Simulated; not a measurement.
(ZnO)9/(CdO)1 wurtzite (11-20) superlattice on CdO (CdO held in this type, which need not be the stable form)

A (11-20) superlattice of 9 layers of ZnO and 1 of CdO (both in the wurtzite type), in-plane lattice that of CdO; the cell holds Zn18O20Cd2 (CdO held in this type, which need not be the stable form).

Calculation: PBE (plane waves to 420 eV, PAW). Spin–orbit coupling is left out; PBE gaps are too small against experiment. Its k-point mesh 5×5×2, Fermi–Dirac width 0.01 eV.

The period is 15.39 Å, the in-plane lattice vector is 6.357 Å and the strain of bulk ZnO held on this lattice, in plane and along the normal is +11.91 and +9.50 %, then -7.50 %. The PBE gap of the superlattice over the mesh and listed points off it is under 0.05 eV, a closing that PBE's small gaps and the large in-plane stretch of ZnO can cause together. Real layers would relax so large a strain by defects, so this coherent cell is hypothetical.

```
CELL_PARAMETERS angstrom
      6.35655     0.00000     0.00000
      0.00000     5.79656     0.00000
      0.00000     0.00000    15.39312
ATOMIC_POSITIONS crystal
  Zn 0.98933 0.01002 0.99844
  O  0.97804 0.37010 0.00213
  Zn 0.67734 0.51002 0.99844
  O  0.68863 0.87010 0.00213
  Zn 0.49649 0.00038 0.09723
  O  0.48524 0.37019 0.09444
  Zn 0.17017 0.50038 0.09723
  O  0.18143 0.87019 0.09444
  Zn 0.99653 0.99779 0.19412
  O  0.98687 0.36843 0.19540
  Zn 0.67013 0.49779 0.19412
  O  0.67980 0.86843 0.19540
  Zn 0.49596 0.99762 0.29344
  O  0.48736 0.36838 0.29295
  Zn 0.17071 0.49762 0.29344
  O  0.17930 0.86838 0.29295
  Zn 0.99572 0.99759 0.39176
  O  0.98724 0.36802 0.39176
  Zn 0.67094 0.49759 0.39176
  O  0.67942 0.86802 0.39176
  Zn 0.49596 0.99762 0.49009
  O  0.48736 0.36838 0.49058
  Zn 0.17071 0.49762 0.49009
  O  0.17930 0.86838 0.49058
  Zn 0.99653 0.99779 0.58941
  O  0.98687 0.36843 0.58813
  Zn 0.67013 0.49779 0.58941
  O  0.67980 0.86843 0.58813
  Zn 0.49649 0.00038 0.68630
  O  0.48524 0.37019 0.68909
  Zn 0.17017 0.50038 0.68630
  O  0.18143 0.87019 0.68909
  Zn 0.98933 0.01002 0.78508
  O  0.97804 0.37010 0.78140
  Zn 0.67734 0.51002 0.78508
  O  0.68863 0.87010 0.78140
  Cd 0.49622 0.01694 0.89176
  O  0.51651 0.41165 0.89176
  Cd 0.17045 0.51694 0.89176
  O  0.15016 0.91165 0.89176
```
